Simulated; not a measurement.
Response to strain in C

The parent structure is C in the diamond structure (space group Fd-3m, No. 227).

```xyz
2
Lattice="0.0000 1.7858 1.7858 1.7858 0.0000 1.7858 1.7858 1.7858 0.0000" Properties=species:S:1:pos:R:3 pbc="T T T"
C      0.0000     0.0000     0.0000
C      0.8929     0.8929     0.8929
```

Cartesian axes are those of the cell as printed.

Strains are applied to the cell and any free atomic positions relax.

All numbers come from PBE (PAW; 420 eV plane waves; no spin-orbit coupling).

Candidates:
(a) uniaxial strain ε_zz = +2.50 %
(b) uniaxial strain ε_zz = +3.00 %
(c) uniaxial strain ε_zz = +1.00 %
(d) uniaxial strain ε_zz = −0.50 %
(e) uniaxial strain ε_zz = −1.00 %

Base values:

Band gap: 4.13 eV

Question: Order them by band gap, lowest first.

Answer: (b) uniaxial strain ε_zz = +3.00 % (3.70 eV), (a) uniaxial strain ε_zz = +2.50 % (3.77 eV), (e) uniaxial strain ε_zz = −1.00 % (3.89 eV), (c) uniaxial strain ε_zz = +1.00 % (3.98 eV), (d) uniaxial strain ε_zz = −0.50 % (4.01 eV)

No phonon test of stability was made.
